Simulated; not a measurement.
HgTe: response to strain

Start from HgTe in the zinc blende structure (space group F-43m, No. 216; a = 6.510 Å). Axes: x, y, z lie along the cube axes.

Strains are applied to the cell and any free atomic positions relax; under biaxial strain the out-of-plane vector relaxes too; under stress the whole cell relaxes.

Calculations: DFT with PBEsol, PAW potentials and a 420 eV plane-wave cutoff, no spin-orbit coupling.

Notes on the quantities. pressure: mean of the normal stresses, compression positive; energy relative to the base: free energy F.

| case | volume per atom | pressure | space group | energy relative to the base |
|---|---|---|---|---|
| base | 34.48 Å³ | 0.0 GPa | F-43m (No. 216) | 0 meV/atom |
| biaxial strain −2.64 %, plane normal [001], relaxed out of plane | 33.88 Å³ | 0.7 GPa | I-4m2 (No. 119) | +6.0 meV/atom |
| biaxial strain −0.86 %, plane normal [001], relaxed out of plane | 34.30 Å³ | 0.2 GPa | I-4m2 (No. 119) | +0.6 meV/atom |
| biaxial strain +0.53 %, plane normal [001], relaxed out of plane | 34.59 Å³ | -0.1 GPa | I-4m2 (No. 119) | +0.2 meV/atom |
| biaxial strain +3.44 %, plane normal [110], relaxed out of plane | 35.84 Å³ | -1.5 GPa | Imm2 (No. 44) | +17 meV/atom |
| isotropic strain +0.98 % | 35.51 Å³ | -1.1 GPa | F-43m (No. 216) | +3.8 meV/atom |
| isotropic strain +2.91 % | 37.58 Å³ | -2.9 GPa | F-43m (No. 216) | +31 meV/atom |
| uniaxial strain ε_yy = +1.11 % | 34.87 Å³ | -0.5 GPa | I-4m2 (No. 119) | +0.7 meV/atom |
| uniaxial strain ε_zz = +5.28 % | 36.30 Å³ | -1.9 GPa | I-4m2 (No. 119) | +15 meV/atom |
| uniaxial stress, 5 GPa tension along x | 35.51 Å³ | – | I-4m2 (No. 119) | +77 meV/atom |

A biaxial case was relaxed in a doubled cell and then solved in the primitive one. A case with no gap was solved on a k-mesh chosen for an insulator, which is coarse for it. Stability under load was not tested beyond the relaxation. All final runs are without spin polarisation. Under 5 GPa tension along x the cell stretched from 6.51 to 7.60 Å along x, far beyond small strains, but each atom kept its four neighbours, so it is still a distorted zinc blende structure.
